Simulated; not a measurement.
```
CELL_PARAMETERS angstrom
      3.86642     0.00061    -0.10779
      0.00024     3.86777     0.03390
     -1.20353     1.24312    32.22880
ATOMIC_POSITIONS crystal
  Si 0.93052 0.16805 0.06735
  Si 0.40513 0.17365 0.02376
  Si 0.45229 0.63374 0.15253
  Si 0.92924 0.65119 0.11001
  Si 0.99952 0.10017 0.23732
  Si 0.47612 0.11677 0.19492
  Si 0.54553 0.56671 0.32220
  Si 0.02228 0.58333 0.27977
  Si 0.09139 0.03309 0.40716
  Si 0.56809 0.04991 0.36471
  Si 0.65177 0.49949 0.49304
  Si 0.12765 0.51608 0.45025
  Pb 0.35927 0.97848 0.54718
  Ti 0.80649 0.94178 0.65749
  O  0.77378 0.96237 0.60450
  O  0.81917 0.43421 0.67618
  O  0.31919 0.93421 0.67585
  Pb 0.34317 0.41657 0.72173
  Ti 0.89617 0.88038 0.81176
  O  0.86685 0.90116 0.75894
  O  0.90715 0.37350 0.83016
  O  0.40660 0.87355 0.83024
  Pb 0.43048 0.35420 0.87607
  Ti 0.00692 0.81926 0.96717
  O  0.95670 0.84390 0.91424
  O  0.12025 0.33704 0.98218
  O  0.53377 0.87072 0.98929
```

The first 12 atoms are the substrate (Si), the rest the film (PbTiO3-t).

Values marked by level come from PBE (plane waves to 420 eV, PAW); HSE06 (plane waves to 420 eV, PAW). Geometries and values that name no level are of the first. No spin–orbit coupling. Its k-point mesh 6×6×1, Fermi–Dirac width 0.05 eV. HSE06 ran on meshes of its own (6×6×6, 4×4×3); its edges and gaps are taken over the mesh and over extra points off it, mostly where PBE has its edges.

Task: Describe the bonding at the interfaces and give the band alignment.

Result: A periodic stack without vacuum, tetragonal PbTiO3 (0 0 1) on silicon (0 0 1) (film strained to the substrate, faces as cut): substrate slab Si12, film Pb3Ti3O9, surface cells [[1, 0], [1, 1]] and [[0, 1], [-1, 0]], film strained by +0.8 and +0.8 %, faces Si/Si and Pb/O as cut (like faces can put a slab off its formula).
- interface area: 15.0 Å²
- period: 32.17 Å
- gaps between the outermost planes at the two interfaces: 1.74 and 1.11 Å
- O–Si contacts across the interfaces within 1.22 times the sum of covalent radii: 2, mean 1.76 Å
- Pb–Si contacts across the interfaces within 1.22 times the sum of covalent radii: 2, mean 2.89 Å
- Si–Ti contacts across the interfaces within 1.22 times the sum of covalent radii: 1, mean 2.73 Å
- two interfaces: unlike, so that offsets are their mean
- film's band edges: from bulk PbTiO3 strained in the plane, with c = 4.71 Å; the film's cells in the stack are clearly longer along c, so that the offsets are rough
- Fermi level over the substrate's valence edge (PBE): +0.33 eV
- valence offset, film less substrate (PBE, at the middle of a substrate layer that carries a field): -0.82 eV
- conduction offset (PBE, at the middle of a substrate layer that carries a field): +0.53 eV
- valence offset, film less substrate (HSE06 edges on the PBE line-up, at the middle of a substrate layer that carries a field): -1.13 eV
- conduction offset (HSE06 edges on the PBE line-up, at the middle of a substrate layer that carries a field): +0.93 eV
- spin-polarised check at this geometry: keeps a moment, energy 0.00 eV
- slope of the mean potential energy in the substrate: +6.0 MV/cm × e
- levels of the stack inside the substrate's PBE gap at the listed points (of the film's bands or of the interfaces): 4
